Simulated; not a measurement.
wurtzite CdS, (10-10) cell, strained to InP (held in plane at the lattice of InP): strain +0.27 and +1.06 % in plane, -0.65 % along the normal after relaxing.

```
CELL_PARAMETERS angstrom
      4.20770     0.00000     0.00000
      0.00000     6.90156     0.00000
      0.00000     0.00000     7.22066
ATOMIC_POSITIONS crystal
  Cd 0.00000 0.00093 0.00009
  S  0.00000 0.37507 0.00127
  Cd 0.50000 0.50093 0.16658
  S  0.50000 0.87507 0.16539
  Cd 0.50000 0.00093 0.50009
  S  0.50000 0.37507 0.50127
  Cd 0.00000 0.50093 0.66658
  S  0.00000 0.87507 0.66539
```

Levels used, each named beside its values: PBE (plane waves to 420 eV, PAW); PBE with spin-orbit coupling (plane waves to 420 eV, PAW); HSE06 (plane waves to 420 eV, PAW). Geometries and values that name no level are of the first. Values not marked SOC have no spin–orbit coupling; PBE gaps are too small against experiment. Its k-point mesh 7×5×4, Fermi–Dirac width 0.01 eV. HSE06 ran on meshes of its own (5×3×3); its edges and gaps are taken over the mesh and over extra points off it, mostly where PBE has its edges.

All levels ran on one geometry.

```
level     mesh  gap (eV)  valence edge over the mean potential (eV)  conduction edge (eV)
-------  -----  --------  -----------------------------------------  --------------------
PBE      7×5×4      1.06                                       0.87                  1.93
HSE06    5×3×3      2.07                                       0.23                  2.30
PBE+SOC  7×5×4      1.05                                       0.88                  1.93
```
